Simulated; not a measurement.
Consider a 32-atom cell of (Ga,Si)(N,C) started in the wurtzite structure, site fractions Ga 0.500, Si 0.500, N 0.500, C 0.500, short-range order +0.50 among the nearest mixed sites of the first mixed sublattice (0 is random, a negative value favours unlike neighbours), space group P3m1 at the end, an ordered arrangement that its symmetry holds. Its start:

```yaml
crystal:
  lattice:
    - [6.31891, 0.00000, 0.00000]
    - [-3.15946, 5.47234, 0.00000]
    - [0.00000, 0.00000, 10.48236]
  atoms:
    - { symbol: Si, position: [0.16152, 0.33848, 0.00034] }
    - { symbol: Ga, position: [0.16868, 0.33132, 0.49112] }
    - { symbol: Si, position: [0.16152, 0.82305, 0.00034] }
    - { symbol: Ga, position: [0.16868, 0.83736, 0.49112] }
    - { symbol: Si, position: [0.67695, 0.33848, 0.00034] }
    - { symbol: Ga, position: [0.66264, 0.33132, 0.49112] }
    - { symbol: Si, position: [0.66667, 0.83333, 0.00300] }
    - { symbol: Ga, position: [0.66667, 0.83333, 0.49426] }
    - { symbol: Ga, position: [0.33333, 0.16667, 0.24693] }
    - { symbol: Si, position: [0.33333, 0.16667, 0.75916] }
    - { symbol: Ga, position: [0.32988, 0.66494, 0.24059] }
    - { symbol: Si, position: [0.33098, 0.66549, 0.76206] }
    - { symbol: Ga, position: [0.83506, 0.17012, 0.24059] }
    - { symbol: Si, position: [0.83451, 0.16902, 0.76206] }
    - { symbol: Ga, position: [0.83506, 0.66494, 0.24059] }
    - { symbol: Si, position: [0.83451, 0.66549, 0.76206] }
    - { symbol: C, position: [0.16821, 0.33179, 0.17116] }
    - { symbol: N, position: [0.15973, 0.34027, 0.70554] }
    - { symbol: C, position: [0.16821, 0.83643, 0.17116] }
    - { symbol: N, position: [0.15973, 0.81945, 0.70554] }
    - { symbol: C, position: [0.66357, 0.33179, 0.17116] }
    - { symbol: N, position: [0.68055, 0.34027, 0.70554] }
    - { symbol: C, position: [0.66667, 0.83333, 0.17697] }
    - { symbol: N, position: [0.66667, 0.83333, 0.69596] }
    - { symbol: C, position: [0.33333, 0.16667, 0.43939] }
    - { symbol: N, position: [0.33333, 0.16667, 0.92609] }
    - { symbol: N, position: [0.33110, 0.66555, 0.45304] }
    - { symbol: C, position: [0.33511, 0.66756, 0.93156] }
    - { symbol: N, position: [0.83445, 0.16890, 0.45304] }
    - { symbol: C, position: [0.83244, 0.16488, 0.93156] }
    - { symbol: N, position: [0.83445, 0.66555, 0.45304] }
    - { symbol: C, position: [0.83244, 0.66756, 0.93156] }
```

The mixing enthalpy is taken against the end members in the wurtzite type (which need not be the stable form of CSi), relaxed in the same cell and mesh.

Values marked by level come from PBE (plane waves to 420 eV, PAW); HSE06 (plane waves to 420 eV, PAW). Geometries and values that name no level are of the first. Scalar-relativistic, without spin–orbit coupling; PBE gaps are too small against experiment. Its k-point mesh 4×4×2, Fermi–Dirac width 0.01 eV. HSE06 ran on meshes of its own (3×3×2); its edges and gaps are taken over the mesh and over extra points off it, mostly where PBE has its edges.

```tsv
end member	weight	volume per atom (Å³)	PBE gap (eV)
GaN	0.500	11.76	1.71
CSi	0.500	10.50	2.31
```

### Question
Predict the alloy's volume, bond lengths, mixing enthalpy and gap.

### Answer
```
Property                                                                                          Result
----------------------------------------------------------  --------------------------------------------
volume per atom                                                                                 11.33 Å³
C–Si bonds (within 1.22 times the sum of covalent radii)    1.891 Å on average, from 1.789 to 1.956 (16)
N–Si bonds (within 1.22 times the sum of covalent radii)    1.924 Å on average, from 1.820 to 2.015 (16)
C–Ga bonds (within 1.22 times the sum of covalent radii)    1.947 Å on average, from 1.875 to 2.032 (16)
Ga–N bonds (within 1.22 times the sum of covalent radii)    2.026 Å on average, from 1.895 to 2.278 (16)
mixing enthalpy per site of the first mixed sublattice                                           544 meV
departure of the mean lattice parameter from Vegard's line                                        +0.6 %
PBE gap over the mesh and listed points off it                                       closed or nearly so
HSE06 gap (3×3×2 mesh)                                                                            closed
```
